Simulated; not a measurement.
A structure of Al0.625Ga0.375N (zinc blende type, (001) cell of 16 atoms) strained to GaN (held in plane at the lattice of GaN; the alloy is one fixed pattern in a 16-atom cell, repeated, and so ordered) off equilibrium:

```xyz
16
Lattice="6.4327 0.0000 0.0000 0.0000 6.4327 0.0000 0.0000 0.0000 4.3892" Properties=species:S:1:pos:R:3 pbc="T T T"
Ga     0.0000     0.0000     0.0000
Ga     0.0000     3.2163     0.0000
Al     3.2163     0.0000     0.0000
Al     3.2163     3.2163     0.0000
N      1.6082     0.0000     1.0973
N      1.6082     3.2163     1.0973
N      4.8245     0.0000     1.0973
N      4.8245     3.2163     1.0973
Al     1.6082     1.6082     2.1946
Ga     1.6082     4.8245     2.1946
Al     4.8245     1.6082     2.1946
Al     4.8245     4.8245     2.1946
N      0.0000     1.6082     3.2919
N      0.0000     4.8245     3.2919
N      3.2163     1.6082     3.2919
N      3.2163     4.8245     3.2919
```

Calculation: PBE (plane waves to 420 eV, PAW). Scalar-relativistic, without spin–orbit coupling. Its k-point mesh 5×5×7, Fermi–Dirac width 0.01 eV.

Q: What forces act on the atoms (eV/Å, in the order given), and what is the pressure?

A: 
```csv
atom,Fx,Fy,Fz
Ga1,0.007,0.001,0.001
Ga2,0.007,-0.001,0.001
Al3,-0.004,-0.012,-0.021
Al4,-0.004,0.012,-0.021
N5,0.799,0.823,0.005
N6,0.799,-0.823,0.005
N7,-0.814,-0.019,0.601
N8,-0.814,0.019,0.601
Al9,-0.019,0.000,0.024
Ga10,-0.005,0.000,-0.001
Al11,0.014,0.000,-0.001
Al12,0.004,0.000,-0.025
N13,0.016,0.000,-1.176
N14,-0.805,0.000,-0.580
N15,-0.022,0.000,-0.006
N16,0.841,0.000,0.591
```

Pressure: -4.23 GPa.
